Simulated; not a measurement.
**CoPdO2: response to strain**

Start from CoPdO2 (space group R-3m, No. 166; not spin-polarised; relaxed with 0.1 eV smearing).

```
CoPdO2
1.0
    1.43117     0.82629     5.95101
   -1.43117     0.82629     5.95101
    0.00000    -1.65257     5.95101
Pd Co O
1 1 2
Direct
  0.00000   0.00000   0.00000
  0.50000   0.50000   0.50000
  0.11286   0.11286   0.11286
  0.88714   0.88714   0.88714
```

Cartesian axes are those of the cell as printed.

Strains are applied to the cell and any free atomic positions relax; under biaxial strain the out-of-plane vector relaxes too; under stress the whole cell relaxes.

Method: PBE, PAW, cutoff 420 eV, no spin-orbit coupling.

Notes on the quantities. energy relative to the base: free energy F; pressure: mean of the normal stresses, compression positive.

```json
[
 {"variant": "base", "energy relative to the base": "0 meV/atom", "pressure": "0.0 GPa", "shortest interatomic distance": "1.911 Å", "space group": "R-3m (No. 166)"},
 {"variant": "biaxial strain +2.11 %, plane normal [001], relaxed out of plane", "energy relative to the base": "?", "pressure": "?", "shortest interatomic distance": "?", "space group": "R-3m (No. 166)"},
 {"variant": "biaxial strain +2.90 %, plane normal [001], relaxed out of plane", "energy relative to the base": "+18 meV/atom", "pressure": "-5.9 GPa", "shortest interatomic distance": "1.936 Å", "space group": "R-3m (No. 166)"},
 {"variant": "isotropic strain −0.46 %", "energy relative to the base": "+1.3 meV/atom", "pressure": "2.9 GPa", "shortest interatomic distance": "1.904 Å", "space group": "R-3m (No. 166)"},
 {"variant": "isotropic strain +1.40 %", "energy relative to the base": "+11 meV/atom", "pressure": "-7.7 GPa", "shortest interatomic distance": "1.935 Å", "space group": "R-3m (No. 166)"},
 {"variant": "uniaxial strain ε_yy = −5.82 %", "energy relative to the base": "+37 meV/atom", "pressure": "12.7 GPa", "shortest interatomic distance": "1.864 Å", "space group": "C2/m (No. 12)"},
 {"variant": "uniaxial stress, 8 GPa tension along x", "energy relative to the base": "+9.6 meV/atom", "pressure": "–", "shortest interatomic distance": "1.903 Å", "space group": "C2/m (No. 12)"},
 {"variant": "tensor shear ε_yz = +1.38 %", "energy relative to the base": "+1.5 meV/atom", "pressure": "0.0 GPa", "shortest interatomic distance": "1.909 Å", "space group": "C2/m (No. 12)"},
 {"variant": "tensor shear ε_yz = −0.58 %", "energy relative to the base": "+0.3 meV/atom", "pressure": "0.0 GPa", "shortest interatomic distance": "1.909 Å", "space group": "C2/m (No. 12)"}
]
```

### Question
What belongs in the blanks?

### Answer

- biaxial strain +2.11 %, plane normal [001], relaxed out of plane, energy relative to the base: +9.7 meV/atom
- biaxial strain +2.11 %, plane normal [001], relaxed out of plane, pressure: -4.5 GPa
- biaxial strain +2.11 %, plane normal [001], relaxed out of plane, shortest interatomic distance: 1.929 Å

Stability under load was not tested beyond the relaxation. Starting moments died away, wholly or in part, for the base; another magnetic solution may exist. No Hubbard U is applied and the magnetic state is the run's own (CoPdO2 not spin-polarised; CoPdO2 non-magnetic); other magnetic orders, which need larger cells, were not tried and can change the gap. All final runs are without spin polarisation. An odd electron count without spin: CoPdO2.
